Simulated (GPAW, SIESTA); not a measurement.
A SIESTA input for a self-consistent single point of Be (P1, 4 atoms in the cell) (DFT, GGA PBE, numerical atomic orbitals DZP, PseudoDojo PBE standard norm-conserving potentials (rewritten from UPF to PSML)):

```
# files in the folder: Be.psml (PseudoDojo PBE standard)
SystemName  Be
SystemLabel Be

NumberOfAtoms                4
NumberOfSpecies              1
%block ChemicalSpeciesLabel
  1 4 Be
%endblock ChemicalSpeciesLabel
LatticeConstant              1.0 Ang
%block LatticeVectors
     2.262751000    0.000000000    0.000000000
    -1.131375000    1.959599000    0.000000000
     0.000000000    0.000000000    7.280415000
%endblock LatticeVectors
AtomicCoordinatesFormat      Ang
%block AtomicCoordinatesAndAtomicSpecies
     0.026447029   -0.017440431    0.018120953  1
    -0.106813153    0.032462717    3.635009284  1
     0.044354766    1.258450559    1.801480448  1
     1.167390751    0.686124196    5.466019095  1
%endblock AtomicCoordinatesAndAtomicSpecies

XC.functional                GGA
XC.authors                   PBE
PAO.BasisSize                DZP
PAO.EnergyShift              0.005 Ry
PAO.Polarization.NonPerturbative true
MeshCutoff                   300 Ry
%block kgrid.MonkhorstPack
   22   0   0  0.0
    0  22   0  0.0
    0   0   6  0.0
%endblock kgrid.MonkhorstPack
OccupationFunction           MP
OccupationMPOrder            0
ElectronicTemperature        0.2 eV

MaxSCFIterations             150
SCF.Mixer.Method             Pulay
SCF.Mixer.Weight             0.2
SCF.Mixer.History            8
SCF.DM.Tolerance             1.0E-04
Diag.ParallelOverK           true
WriteForces                  true
Charge.Mulliken              end
```

Task: Give the GPAW input for the same structure, mesh, smearing and functional.

Result: This is the input that was run; spellings and numerical settings could be chosen otherwise.

```python
from ase import Atoms
from ase.units import GPa
from gpaw import GPAW, PW

atoms = Atoms(['Be', 'Be', 'Be', 'Be'],
              cell=[[2.262751, 0.000000, 0.000000],
                    [-1.131375, 1.959599, 0.000000],
                    [0.000000, 0.000000, 7.280415]],
              positions=[[0.026447, -0.017440, 0.018121],
                         [-0.106813, 0.032463, 3.635009],
                         [0.044355, 1.258451, 1.801480],
                         [1.167391, 0.686124, 5.466019]],
              pbc=True)

calc = GPAW(mode=PW(800),
            xc='PBE',
            kpts={'size': (22, 22, 6), 'gamma': True},
            occupations={'name': 'methfessel-paxton', 'width': 0.2, 'order': 0},
            nbands=-12,
            symmetry={'symmorphic': False, 'tolerance': 0.0005},
            maxiter=100,
            txt='-')

atoms.calc = calc

energy = atoms.get_potential_energy()
print('Energy (eV):', round(energy, 6))
forces = atoms.get_forces()
print('Forces (eV/Ang):')
print(forces.round(5))
stress = atoms.get_stress()
print('Stress (GPa, Voigt):', (stress / GPa).round(4))
```

Basis settings and potentials, where a program has them, do not carry over. This input uses DFT PBE, plane waves, GPAW PAW datasets PBE (gpaw-data 1.0.1).

The starting cell was generated: these elements placed on a structure prototype, without a prior relaxation; it need not be a known phase or ordering of this composition. Its lattice was rescaled by a random factor within 2.5 % of one. For this run, on top of that: atoms moved at random.
